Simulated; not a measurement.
Consider the energy of configuration A over configuration B. The value is E(A) − E(B).

Cell A: a slab of W (bcc, Im-3m) cut along (100), 26 atoms, square cell of 6.37 Å (40.5 Å²), symmetry Pmm2 within 0.02 Å, 9.5 Å thick under 17 Å of vacuum, in-plane vectors held at the crystal's; planes from bottom to top: W4 × 6 | N2, its two faces unlike (dipole correction applied); added, foreign or displaced atoms, above the top plane: N2 lying flat across 2 W, each N bound to one of them at 1.97 Å; spin state with PBE: run without spin, k-point mesh 7×7×1.
```
CELL_PARAMETERS angstrom
      6.36767     0.00000     0.00000
      0.00000     6.36767     0.00000
      0.00000     0.00000    26.07209
ATOMIC_POSITIONS crystal
  W  0.25000 0.28104 0.31271
  W  0.75000 0.21849 0.31285
  W  0.25000 0.71896 0.31271
  W  0.75000 0.78151 0.31285
  W  0.00467 0.00000 0.36865
  W  0.49533 0.00000 0.36865
  W  0.99552 0.50000 0.36830
  W  0.50448 0.50000 0.36830
  W  0.25000 0.25118 0.43094
  W  0.75000 0.24742 0.43081
  W  0.25000 0.74882 0.43094
  W  0.75000 0.75258 0.43081
  W  0.99987 0.00000 0.49142
  W  0.50013 0.00000 0.49142
  W  0.00015 0.50000 0.48958
  W  0.49985 0.50000 0.48958
  W  0.25000 0.25326 0.55359
  W  0.75000 0.25331 0.55310
  W  0.25000 0.74674 0.55359
  W  0.75000 0.74669 0.55310
  W  0.99552 0.00000 0.61202
  W  0.50448 0.00000 0.61202
  W  0.99267 0.50000 0.60628
  W  0.50733 0.50000 0.60628
  N  0.15371 0.00000 0.67676
  N  0.34629 0.00000 0.67676
```

Cell B: a slab of W (bcc, Im-3m) cut along (100), 26 atoms, square cell of 6.37 Å (40.5 Å²), symmetry P4mm within 0.02 Å, 10.9 Å thick under 16 Å of vacuum, in-plane vectors held at the crystal's; planes from bottom to top: W4 × 6 | N × 2, its two faces unlike (dipole correction applied); added, foreign or displaced atoms, above the top plane: N2 bound through N to 1 W at 2.05 Å; spin state with PBE: run without spin, k-point mesh 7×7×1.
```
W12N
1.0
    6.36767     0.00000     0.00000
    0.00000     6.36767     0.00000
    0.00000     0.00000    27.09816
W N
24 2
Direct
  0.25017   0.25017   0.30110
  0.74983   0.25017   0.30110
  0.25017   0.74983   0.30110
  0.74983   0.74983   0.30110
  0.00000   0.00000   0.35263
  0.50000   0.00000   0.35271
  0.00000   0.50000   0.35271
  0.50000   0.50000   0.35271
  0.24988   0.24988   0.41366
  0.75012   0.24988   0.41366
  0.24988   0.75012   0.41366
  0.75012   0.75012   0.41366
  0.00000   0.00000   0.47059
  0.50000   0.00000   0.47047
  0.00000   0.50000   0.47047
  0.50000   0.50000   0.47009
  0.24975   0.24975   0.53138
  0.75025   0.24975   0.53138
  0.24975   0.75025   0.53138
  0.75025   0.75025   0.53138
  0.00000   0.00000   0.58683
  0.50000   0.00000   0.58283
  0.00000   0.50000   0.58283
  0.50000   0.50000   0.58188
  0.00000   0.00000   0.66249
  0.00000   0.00000   0.70426
```

All numbers come from an electronic-structure code, plane waves with PAW, its PAW set soft_1, cutoff 420 eV, 500 eV for r2SCAN. The structures are at rest with PBE, within the held lattices; other levels are single points on them. Neutral cells; Fermi-Dirac smearing of at most 0.10 eV in the solids, energies taken to zero width. The lattices are those relaxed with PBE, so at other levels the solids can be strained, which adds to the spread. Larger cells are relaxed from a start prepared with the learned potential CHGNet till forces fall under 0.03 eV/Å, which some starts already meet. A dispersion term (D3(BJ), or D4 for r2SCAN) was computed beside these levels and is taken off wherever the name lacks it. Space groups of crystals are read within 0.01 Å. No zero-point or thermal terms. No structure search was made; lower ones may exist. Spin-orbit coupling is left out. No Hubbard U is applied. No correction for cell size. Cell A has symmetry Pmm2 within 0.02 Å and got no random move, so less symmetric positions, which may lie lower, weren't tried. Cell B has symmetry P4mm within 0.02 Å and got no random move, so less symmetric positions, which may lie lower, weren't tried. The W atoms of the bare bottom face have shifted sideways in cell A, while symmetry holds them near their bulk sites in cell B. The value therefore holds the energy of this reconstruction too, not only the difference between flat and upright N2.

Estimate the value that PBE returns for this input.

-0.40 eV for A less B, so A lies lower.

List the value at the remaining levels and say how far they part.


```
Functional  value (eV)  less PBE
----------  ----------  --------
r2SCAN           -0.67     -0.27
```

The levels shown span 0.27 eV, from r2SCAN (-0.67) to PBE (-0.40).
